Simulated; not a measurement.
Consider CdTe in the zinc blende structure (space group F-43m, No. 216; a = 6.489 Å).

One thing is altered: every Cd is replaced by Zn, then cell and atoms are relaxed.

Levels (PAW): PBEsol (420 eV, without spin-orbit coupling); HSE06 (420 eV, no spin-orbit coupling).

The geometry is relaxed with PBEsol.

* **PBEsol lowest conduction level above the VBM at special points**: Γ 1.24 eV; L 1.73 eV; X 2.19 eV

Q: What does HSE06 give at this geometry for the lowest conduction level above the VBM at special points?

A: The lowest conduction level above the VBM at special points becomes Γ 2.37 eV; L 2.72 eV; X 3.05 eV (PBEsol: Γ 1.24 eV; L 1.73 eV; X 2.19 eV).

Single points use the geometry relaxed with PBEsol. The levels and masses belong to the bands next to the band gap. No phonon test of stability was made.
